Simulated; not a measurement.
CdO in the rock salt type, held in plane at the (001) lattices named and relaxed along the normal. Left out are strains over 5 % and unequal in-plane strains.

Levels used, each named beside its values: PBE (plane waves to 420 eV, PAW); PBE with spin-orbit coupling (plane waves to 420 eV, PAW); HSE06 (plane waves to 420 eV, PAW); HSE06 with spin-orbit coupling (plane waves to 420 eV, PAW). Geometries and values that name no level are of the first. Values not marked SOC have no spin–orbit coupling; PBE gaps are too small against experiment. HSE06 ran on meshes of its own (6×6×4, 5×5×4); its edges and gaps are taken over the mesh and over extra points off it, mostly where PBE has its edges.

| in-plane lattice of | in-plane strain (%) | strain along the normal (%) |
|---|---|---|
| ZrN | -3.590 | 4.44 |
| HfC | -2.430 | 2.90 |
| CdO -2 % | -2.000 | 2.35 |
| CaO -3 % | -1.710 | 1.99 |
| ZrC | -1.230 | withheld |
| CaO -1 % | 0.3200 | -0.34 |
| CdO +1 % | 1.000 | -1.05 |
| CaO | 1.330 | -1.41 |
| CdO +2 % | 2.000 | -2.06 |
| CaO +3 % | 4.370 | -4.17 |

Q: Fit y = a + b x to the rows shown by least squares, with x the second column and y the third, and predict the withheld row.

A: The fit gives a = 0.208 and b = -1.09, with a root-mean-square miss of 0.201 on the rows shown. At x = -1.230 it predicts 1.55; the run gives 1.40, a miss of +0.15.
